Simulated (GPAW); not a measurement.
# Input and output of a self-consistent single point for LiBeSb (P6_3mc, 6 atoms in the cell) (GPAW)

Level of theory: LDA (Perdew-Wang 92), GPAW PAW datasets LDA (gpaw-data 1.0.1) (plane waves; GPAW).

The input file:

```python
from ase import Atoms
from ase.units import GPa
from gpaw import GPAW

atoms = Atoms(['Li', 'Li', 'Be', 'Be', 'Sb', 'Sb'],
              cell=[[4.172430, 0.000000, 0.000000],
                    [-2.086215, 3.613430, 0.000000],
                    [0.000000, 0.000000, 6.780790]],
              scaled_positions=[[0.000000, 0.000000, 0.652600],
                                [0.000000, 0.000000, 0.152600],
                                [0.666667, 0.333333, 0.507230],
                                [0.333333, 0.666667, 0.007230],
                                [0.666667, 0.333333, 0.890180],
                                [0.333333, 0.666667, 0.390180]],
              pbc=True)

calc = GPAW(mode={'name': 'pw', 'ecut': 850},
            xc='LDA',
            kpts=(9, 9, 5),
            occupations={'name': 'fermi-dirac', 'width': 0.05},
            nbands=-8,
            convergence={'density': 1e-05, 'energy': 1e-05, 'bands': -6},
            symmetry={'symmorphic': False, 'tolerance': 0.0005},
            maxiter=120,
            txt='-')

atoms.calc = calc

energy = atoms.get_potential_energy()
print('Energy (eV):', round(energy, 6))
forces = atoms.get_forces()
print('Forces (eV/Ang):')
print(forces.round(5))
stress = atoms.get_stress()
print('Stress (GPa, Voigt):', (stress / GPa).round(4))
```

Output (repeated stretches shortened):

```
Input parameters:
  convergence: {bands: -6,
                density: 1e-05,
                energy: 1e-05}
  kpts: [9 9 5]
  maxiter: 120
  mode: {ecut: 850,
         name: pw}
  nbands: -8
  occupations: {name: fermi-dirac,
                width: 0.05}
  symmetry: {symmorphic: False,
             tolerance: 0.0005}

species:
  Li:
    name: Lithium
    Z: 3.0
    valence: 1
    core: 2
    charge: 0.0
    file: Li.LDA.gz

    # Using partial waves for Li as LCAO basis

  Be:
    name: Beryllium
    Z: 4.0
    valence: 2
    core: 2
    charge: 0.0
    file: Be.LDA.gz

    # Using partial waves for Be as LCAO basis

  Sb:
    name: Antimony
    Z: 51.0
    valence: 15
    core: 36
    charge: 0.0
    file: Sb.LDA.gz

    # Using partial waves for Sb as LCAO basis

Reference energy: -353450.467096  # eV

Spin-paired calculation

Convergence criteria:
 Maximum [total energy] change in last 3 cyles: 1e-05 eV / valence electron
 Maximum integral of absolute [dens]ity change: 1e-05 electrons / valence electron
 Maximum integral of absolute [eigenst]ate change: 4e-08 eV^2 / valence electron
 Maximum number of scf [iter]ations: 120

Symmetries present (total): 12
Symmetries with fractional translations: 6
405 k-points: 9 x 9 x 5 Monkhorst-Pack grid
36 k-points in the irreducible part of the Brillouin zone
       k-points in crystal coordinates                weights
   0:     0.00000000    0.00000000    0.00000000          1/405
   1:     0.00000000    0.00000000    0.20000000          2/405
   2:     0.00000000    0.00000000    0.40000000          2/405
   [... 7 lines left out ...]
          ...
  35:     0.44444444    0.44444444    0.40000000         12/405

Wave functions: Plane wave expansion
  Cutoff energy: 850.000 eV
  Number of coefficients (min, max): 5714, 5772
  Pulay-stress correction: 0.000000 eV/Ang^3 (de/decut=0.000000)

Occupation numbers: Fermi-Dirac:
  width: 0.0500  # eV

Eigensolver

Densities:
  Coarse grid: 30*30*48 grid
  Fine grid: 60*60*96 grid
  Total Charge: 0.000000

Density mixing:
  Method: separate
  Backend: pulay
  Linear mixing parameter: 0.05
  old densities: 5
  Damping of long wavelength oscillations: 50

Hamiltonian:
  XC and Coulomb potentials evaluated on a 60*60*96 grid
  External potential:
    NoExternalPotential

Number of atoms: 6
Number of atomic orbitals: 34
Number of bands in calculation: 26
Number of valence electrons: 36
Bands to converge: 20

Density initialized from atomic densities
  26 bands from LCAO basis set

Atomic positions and initial magnetic moments

Positions:
   0 Li     0.000000    0.000000    4.425144    ( 0.0000,  0.0000,  0.0000)
   1 Li     0.000000    0.000000    1.034749    ( 0.0000,  0.0000,  0.0000)
   2 Be     2.086217    1.204475    3.439420    ( 0.0000,  0.0000,  0.0000)
   3 Be    -0.000002    2.408955    0.049025    ( 0.0000,  0.0000,  0.0000)
   4 Sb     2.086217    1.204475    6.036124    ( 0.0000,  0.0000,  0.0000)
   5 Sb    -0.000002    2.408955    2.645729    ( 0.0000,  0.0000,  0.0000)

Unit cell:
           periodic     x           y           z      points  spacing
  1. axis:    yes    4.172430    0.000000    0.000000    30     0.1204
  2. axis:    yes   -2.086215    3.613430    0.000000    30     0.1204
  3. axis:    yes    0.000000    0.000000    6.780790    48     0.1413

  Lengths:   4.172430   4.172430   6.780790
  Angles:   90.000000  90.000000 120.000003

Effective grid spacing dv^(1/3) = 0.1333

     iter     time        total  log10-change:
                         energy   eigst   dens
iter:   1 --:--:--   -24.543346   +0.82
iter:   2 --:--:--   -24.601475   +0.02  -1.32
iter:   3 --:--:--   -24.421571   -0.95  -1.35
iter:   4 --:--:--   -24.418101   -1.72  -1.67
iter:   5 --:--:--   -24.405679   -2.57  -1.81
iter:   6 --:--:--   -24.405971   -3.37  -2.48
iter:   7 --:--:--   -24.405955c  -4.16  -2.46
iter:   8 --:--:--   -24.404628   -4.33  -2.45
iter:   9 --:--:--   -24.404626   -5.25  -3.48
iter:  10 --:--:--   -24.404626c  -6.14  -3.40
iter:  11 --:--:--   -24.404632c  -5.50  -3.40
iter:  12 --:--:--   -24.404635c  -6.43  -3.64
iter:  13 --:--:--   -24.404636c  -7.34  -3.61
iter:  14 --:--:--   -24.404626c  -5.72  -3.56
iter:  15 --:--:--   -24.404626c  -6.48  -4.20
iter:  16 --:--:--   -24.404626c  -7.93c -4.25
iter:  17 --:--:--   -24.404625c  -8.33c -4.30
iter:  18 --:--:--   -24.404625c  -8.31c -4.40
iter:  19 --:--:--   -24.404625c  -9.57c -4.50
iter:  20 --:--:--   -24.404624c  -7.70c -4.49
iter:  21 --:--:--   -24.404624c  -8.83c -4.68
iter:  22 --:--:--   -24.404624c  -8.18c -4.82
iter:  23 --:--:--   -24.404624c  -8.73c -5.09c

Converged after 23 iterations.

Dipole moment: (-0.000000, 0.000000, 4.901696) |e|*Ang

Energy contributions relative to reference atoms: (reference = -353450.467096)

Kinetic:         +6.158720
Potential:       -4.102915
External:        +0.000000
XC:             -26.795073
Entropy (-ST):   -0.000001
Local:           +0.334645
SIC:             +0.000000
--------------------------
Free energy:    -24.404625
Extrapolated:   -24.404624

Showing only first 2 kpts
 Kpt  Band  Eigenvalues  Occupancy
  0    16      5.57206    1.99995
  0    17      5.65760    1.99974
  0    18      6.97444    0.00000
  0    19      6.97445    0.00000

  1    16      5.40335    2.00000
  1    17      5.40338    2.00000
  1    18      7.10886    0.00000
  1    19      7.10888    0.00000

Fermi level: 6.10447

Gap: 0.983 eV
Transition (v -> c):
  (s=0, k=0, n=17, [0.00, 0.00, 0.00]) -> (s=0, k=27, n=18, [0.44, 0.00, 0.00])
Direct/indirect transitions are different
Direct gap: 1.317 eV
Transition at: (s=0, k=0, n=17, [0.00, 0.00, 0.00])
Energy (eV): -24.404624

Forces in eV/Ang:
  0 Li   -0.00000    0.00000    0.01241
  1 Li   -0.00000    0.00000    0.01241
  2 Be    0.00000    0.00000   -0.01028
  3 Be    0.00000   -0.00000   -0.01028
  4 Sb    0.00000    0.00000   -0.00229
  5 Sb    0.00000    0.00000   -0.00229

Stress tensor:
     0.022268     0.000000     0.000000
     0.000000     0.022268     0.000000
     0.000000     0.000000     0.021290
Stress (GPa, Voigt): [3.5677 3.5677 3.411  0.     0.     0.    ]
```

The run converged in 23 iterations. GPAW prints stress with tension positive.

The starting cell comes from a database of computed structures (which also holds hypothetical and non-ambient phases and stackings), without a prior relaxation at this level. Spin-orbit coupling is off. With a pressure of about -4 GPa the cell is away from its equilibrium volume at this level.

Cost on one core of a shared machine: roughly 90 s.
